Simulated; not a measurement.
Functionals compared on the (100) surface of rock-salt TaC, Ru on all Ta sites of the top plane (bottom of the slab: a bare face, its two planes held), in the program (plane waves, PAW). The structure was relaxed with PBE; the other rows are single points on it. Cutoff 420 eV (500 eV for r2SCAN).

Slab: 12 atoms, 11.0 Å thick at the start; k 12x12x1, smearing 0.1 eV, dipole-corrected; 4 atoms held, the rest relaxed; symmetry of the start imposed; no spin, no spin-orbit, no U. In PBE it lies 0.84 eV a 1x1 cell over the lowest computed structure of the same composition (Ru on all Ta sites of the second plane). These notes are the PBE run's.

```csv
functional,work function of the top face (eV),rough cost of the single point
PBE,4.84,–
RPBE,4.67,roughly 50 core-seconds
r2SCAN,4.85,around 90 core-seconds (rough)
```

The program is an electronic-structure code.
